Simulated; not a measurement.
Si on the 1x1 (10-10) surface of wurtzite ZnO (cut with top plane O + Zn), one in a 2x1 cell, started at the site 'top Zn'

Host crystal: wurtzite ZnO, with a band gap (PBE, scalar-relativistic without spin-orbit coupling).

Calculation: PBE (plane waves to 420 eV, PAW).

Set-up: 33 atoms, 9.4 Å thick at the start under the adsorbate (thin: gaps and levels are the slab's own); mesh 3x4x1; 0.01 eV smearing; dipole correction on; 16 atoms held, the rest relaxed; start symmetry kept, larger cells not searched; spin-polarised, no spin-orbit, no U, no dispersion correction. The starting moment vanished. At the end it is bonded to O + Zn. In PBE it is, or lies within 0.03 eV of, the lowest of the starts that converged.

The energy of the end state, in which the adsorbate broke or entered a bond of the host, against an atom in bulk silicon (not a free atom) is 1.23 eV and the change of the step from the bottom to the top vacuum level, against the clean slab is -0.016 eV. The energy released by relaxation comes out as 2.49 eV and the height of the binding atom over the mean of the host atoms within 0.3 Å of the top one is 1.443 Å. The magnetic moment of the cell is 0.00 μB and the largest move of a host atom is 0.88 Å. The note is in the relaxation the adsorbate left its starting site by 1.5 Å and the cost comes out as roughly 60 core-minutes.

A negative adsorption energy means that the adsorbate is more stable on the surface than in its reference.
